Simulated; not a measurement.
Structure of liquid or glassy (it is in mid-quench) Si$_{24}$O$_{49}$Mg (periodic cell): The frame is taken from the quench, at a set temperature of 2537 K (mean kinetic temperature of the ramp that ends there 2648 K), run with the CHGNet potential and a short-range wall. O atoms were pushed apart under 1.9 Å during the dynamics, to hinder bonds among them. The volume is set by the preparation, not predicted. It is a model cell: composition and starting density were chosen by hand, and all elements were melted together. The stretch lasted under a few ps.

```yaml
crystal:
  lattice:
    - [10.35630, 0.00000, 0.00000]
    - [0.00000, 10.35630, 0.00000]
    - [0.00000, 0.00000, 10.35630]
  atoms:
    - { symbol: Si, position: [0.20933, 0.73733, 0.23450] }
    - { symbol: Si, position: [0.01154, 0.08324, 0.01816] }
    - { symbol: Si, position: [0.34114, 0.41817, 0.52608] }
    - { symbol: Si, position: [0.51206, 0.36016, 0.31336] }
    - { symbol: Si, position: [0.50538, 0.65982, 0.31801] }
    - { symbol: Si, position: [0.91422, 0.14810, 0.77644] }
    - { symbol: Si, position: [0.65807, 0.49078, 0.98697] }
    - { symbol: Si, position: [0.04232, 0.39268, 0.36639] }
    - { symbol: Si, position: [0.21663, 0.20158, 0.73245] }
    - { symbol: Si, position: [0.68188, 0.24441, 0.93003] }
    - { symbol: Si, position: [0.03501, 0.16383, 0.54007] }
    - { symbol: Si, position: [0.39386, 0.13219, 0.23252] }
    - { symbol: Si, position: [0.59412, 0.01151, 0.42341] }
    - { symbol: Si, position: [0.27987, 0.65350, 0.70330] }
    - { symbol: Si, position: [0.68154, 0.73340, 0.06966] }
    - { symbol: Si, position: [0.12828, 0.37224, 0.08960] }
    - { symbol: Si, position: [0.06077, 0.65854, 0.47353] }
    - { symbol: Si, position: [0.76837, 0.31835, 0.20038] }
    - { symbol: Si, position: [0.14934, 0.59205, 0.95975] }
    - { symbol: Si, position: [0.58737, 0.92748, 0.86512] }
    - { symbol: Si, position: [0.49624, 0.82147, 0.61098] }
    - { symbol: Si, position: [0.90495, 0.55206, 0.02683] }
    - { symbol: Si, position: [0.12283, 0.01265, 0.27165] }
    - { symbol: Si, position: [0.31169, 0.99574, 0.96847] }
    - { symbol: O, position: [0.94809, 0.03062, 0.87145] }
    - { symbol: O, position: [0.69988, 0.46592, 0.12855] }
    - { symbol: O, position: [0.90457, 0.33297, 0.26049] }
    - { symbol: O, position: [0.40861, 0.08147, 0.08850] }
    - { symbol: O, position: [0.43339, 0.30259, 0.19410] }
    - { symbol: O, position: [0.08040, 0.22373, 0.05480] }
    - { symbol: O, position: [0.15607, 0.36383, 0.24284] }
    - { symbol: O, position: [0.44700, 0.30567, 0.46363] }
    - { symbol: O, position: [0.81075, 0.49938, 0.92325] }
    - { symbol: O, position: [0.35739, 0.67839, 0.24731] }
    - { symbol: O, position: [0.52087, 0.96110, 0.55915] }
    - { symbol: O, position: [0.63812, 0.26857, 0.29392] }
    - { symbol: O, position: [0.07918, 0.28432, 0.46680] }
    - { symbol: O, position: [0.58616, 0.37049, 0.93132] }
    - { symbol: O, position: [0.20846, 0.43461, 0.95830] }
    - { symbol: O, position: [0.16132, 0.65892, 0.10879] }
    - { symbol: O, position: [0.88079, 0.11157, 0.62504] }
    - { symbol: O, position: [0.29152, 0.14523, 0.86003] }
    - { symbol: O, position: [0.47197, 0.06071, 0.32531] }
    - { symbol: O, position: [0.24774, 0.50655, 0.42640] }
    - { symbol: O, position: [0.99560, 0.05423, 0.17908] }
    - { symbol: O, position: [0.63728, 0.72758, 0.23731] }
    - { symbol: O, position: [0.00265, 0.52968, 0.41100] }
    - { symbol: O, position: [0.98013, 0.43801, 0.08878] }
    - { symbol: O, position: [0.95136, 0.74219, 0.51276] }
    - { symbol: O, position: [0.17418, 0.64331, 0.58603] }
    - { symbol: O, position: [0.61620, 0.09876, 0.88693] }
    - { symbol: O, position: [0.53204, 0.51390, 0.34061] }
    - { symbol: O, position: [0.58325, 0.61780, 0.99966] }
    - { symbol: O, position: [0.36381, 0.52420, 0.68132] }
    - { symbol: O, position: [0.41272, 0.91908, 0.89407] }
    - { symbol: O, position: [0.05769, 0.03904, 0.41962] }
    - { symbol: O, position: [0.23448, 0.90465, 0.23892] }
    - { symbol: O, position: [0.21671, 0.68292, 0.84214] }
    - { symbol: O, position: [0.11315, 0.76725, 0.37153] }
    - { symbol: O, position: [0.15931, 0.99699, 0.01220] }
    - { symbol: O, position: [0.37099, 0.76729, 0.65328] }
    - { symbol: O, position: [0.14740, 0.10614, 0.61592] }
    - { symbol: O, position: [0.72896, 0.00119, 0.43266] }
    - { symbol: O, position: [0.79553, 0.24353, 0.81763] }
    - { symbol: O, position: [0.64148, 0.87631, 0.00815] }
    - { symbol: O, position: [0.76402, 0.23864, 0.06422] }
    - { symbol: O, position: [0.31701, 0.29422, 0.63751] }
    - { symbol: O, position: [0.06162, 0.25631, 0.76849] }
    - { symbol: O, position: [0.23589, 0.12280, 0.25641] }
    - { symbol: O, position: [0.58387, 0.82903, 0.76022] }
    - { symbol: O, position: [0.49855, 0.73465, 0.45800] }
    - { symbol: O, position: [0.00203, 0.63112, 0.91923] }
    - { symbol: O, position: [0.82349, 0.68269, 0.07177] }
    - { symbol: Mg, position: [0.94139, 0.91394, 0.44629] }
```

Calculation: PBE, scalar-relativistic without spin-orbit coupling (plane waves to 420 eV, PAW). Sampling: the zone centre alone; Fermi-Dirac width 0.1 eV; no spin polarisation.

What static pressure (without the ions' kinetic part) does the frame have on this sampling and cutoff?

0.61 GPa

Which atoms bear the largest forces, and how large is the r.m.s. force component?

Si13 (12.07 eV/Å along [-1.00, 0.05, 0.02]), Si12 (11.54 eV/Å along [-0.58, 0.52, -0.63]), O43 (11.35 eV/Å along [0.64, -0.43, 0.64]), O63 (10.32 eV/Å along [0.99, -0.09, -0.06]), Si20 (10.23 eV/Å along [-0.30, 0.63, 0.72]), Si24 (8.63 eV/Å along [-0.15, 0.97, 0.21]), O49 (7.53 eV/Å along [-0.79, 0.50, 0.35]), O26 (7.24 eV/Å along [0.31, -0.45, 0.84]). The r.m.s. component is 2.75 eV/Å.
